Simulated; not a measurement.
Structures of equal composition on the (111) surface of fcc Pt: a pseudomorphic layer of Ag in the host's stacking; a pseudomorphic layer of Ag in the other hollow. The slabs share one bottom face, and each structure is named by its start. These are constructed structures in small cells; real faces may alloy, dewet or reconstruct in larger ones, and not all known structures of the face are among them. Slabs of six Pt planes, about 11 Å thick without the Ag layer, Fermi-Dirac smearing of 0.1 eV. Bottom of the slabs: a bare face, its two planes held. Relaxed from the named starts with such symmetry as they have, on meshes of like density; energies extrapolated to zero smearing; no spin-orbit coupling, no U. Spin-polarised runs, if any, are marked in brackets, and their order is one that fits the cell; the others ran without spin.

The numbers are results of PBE (plane waves to 420 eV, PAW), not measurements.

**Question.** Rank these by energy per 1x1 cell (lowest first), as PBE gives it.

**Answer.** a pseudomorphic layer of Ag in the host's stacking (0.000 eV), a pseudomorphic layer of Ag in the other hollow (0.021 eV)
